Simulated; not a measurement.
A (8,2) carbon nanotube, off equilibrium:

```
CELL_PARAMETERS angstrom
     18.50000     0.00000     0.00000
      0.00000    18.50000     0.00000
      0.00000     0.00000     6.52442
ATOMIC_POSITIONS crystal
  C  0.69389 0.51453 0.78571
  C  0.68100 0.57104 0.92857
  C  0.69227 0.52898 0.57143
  C  0.64253 0.63225 0.85714
  C  0.66839 0.59722 0.50000
  C  0.63225 0.64253 0.64286
  C  0.68580 0.55731 0.14286
  C  0.66065 0.60953 0.28571
  C  0.52898 0.69227 0.92857
  C  0.57104 0.68100 0.57143
  C  0.51453 0.69389 0.71429
  C  0.60953 0.66065 0.21429
  C  0.55731 0.68580 0.35714
  C  0.59722 0.66839 0.00000
  C  0.44269 0.68580 0.64286
  C  0.39047 0.66065 0.78571
  C  0.48547 0.69389 0.28571
  C  0.42896 0.68100 0.42857
  C  0.47102 0.69227 0.07143
  C  0.33935 0.60953 0.71429
  C  0.31420 0.55731 0.85714
  C  0.36775 0.64253 0.35714
  C  0.33161 0.59722 0.50000
  C  0.40278 0.66839 0.00000
  C  0.35747 0.63225 0.14286
  C  0.30611 0.48547 0.78571
  C  0.31900 0.42896 0.92857
  C  0.30773 0.52898 0.42857
  C  0.30773 0.47102 0.57143
  C  0.31900 0.57104 0.07143
  C  0.30611 0.51453 0.21429
  C  0.35747 0.36775 0.85714
  C  0.33161 0.40278 0.50000
  C  0.36775 0.35747 0.64286
  C  0.31420 0.44269 0.14286
  C  0.33935 0.39047 0.28571
  C  0.47102 0.30773 0.92857
  C  0.42896 0.31900 0.57143
  C  0.48547 0.30611 0.71429
  C  0.39047 0.33935 0.21429
  C  0.44269 0.31420 0.35714
  C  0.40278 0.33161 0.00000
  C  0.55731 0.31420 0.64286
  C  0.60953 0.33935 0.78571
  C  0.51453 0.30611 0.28571
  C  0.57104 0.31900 0.42857
  C  0.52898 0.30773 0.07143
  C  0.66065 0.39047 0.71429
  C  0.68580 0.44269 0.85714
  C  0.63225 0.35747 0.35714
  C  0.66839 0.40278 0.50000
  C  0.59722 0.33161 0.00000
  C  0.64253 0.36775 0.14286
  C  0.69227 0.47102 0.42857
  C  0.68100 0.42896 0.07143
  C  0.69389 0.48547 0.21429
```

Computed with PBE (plane waves to 420 eV, PAW). Mesh 1×1×12. No spin polarisation. One-dimensional cell, images about 11 Å apart. An idealised model, rolled from the flat sheet. Fermi–Dirac width 0.05 eV.

What forces act on the atoms (eV/Å, in the order given)?


```
atom      Fx      Fy      Fz
----  ------  ------  ------
C1     0.161   0.010  -0.206
C2     0.149   0.060   0.206
C3     0.159   0.026   0.206
C4     0.119   0.108  -0.206
C5     0.140   0.079  -0.206
C6     0.108   0.119   0.206
C7     0.154   0.046  -0.206
C8     0.132   0.092   0.206
C9     0.026   0.159  -0.206
C10    0.060   0.149  -0.206
C11    0.010   0.161   0.206
C12    0.092   0.132  -0.206
C13    0.046   0.154   0.206
C14    0.079   0.140   0.206
C15   -0.046   0.154  -0.206
C16   -0.092   0.132   0.206
C17   -0.010   0.161  -0.206
C18   -0.060   0.149   0.206
C19   -0.026   0.159   0.206
C20   -0.132   0.092  -0.206
C21   -0.154   0.046   0.206
C22   -0.108   0.119  -0.206
C23   -0.140   0.079   0.206
C24   -0.079   0.140  -0.206
C25   -0.119   0.108   0.206
C26   -0.161  -0.010  -0.206
C27   -0.149  -0.060   0.206
C28   -0.159   0.026  -0.206
C29   -0.159  -0.026   0.206
C30   -0.149   0.060  -0.206
C31   -0.161   0.010   0.206
C32   -0.119  -0.108  -0.206
C33   -0.140  -0.079  -0.206
C34   -0.108  -0.119   0.206
C35   -0.154  -0.046  -0.206
C36   -0.132  -0.092   0.206
C37   -0.026  -0.159  -0.206
C38   -0.060  -0.149  -0.206
C39   -0.010  -0.161   0.206
C40   -0.092  -0.132  -0.206
C41   -0.046  -0.154   0.206
C42   -0.079  -0.140   0.206
C43    0.046  -0.154  -0.206
C44    0.092  -0.132   0.206
C45    0.010  -0.161  -0.206
C46    0.060  -0.149   0.206
C47    0.026  -0.159   0.206
C48    0.132  -0.092  -0.206
C49    0.154  -0.046   0.206
C50    0.108  -0.119  -0.206
C51    0.140  -0.079   0.206
C52    0.079  -0.140  -0.206
C53    0.119  -0.108   0.206
C54    0.159  -0.026  -0.206
C55    0.149  -0.060  -0.206
C56    0.161  -0.010   0.206
```
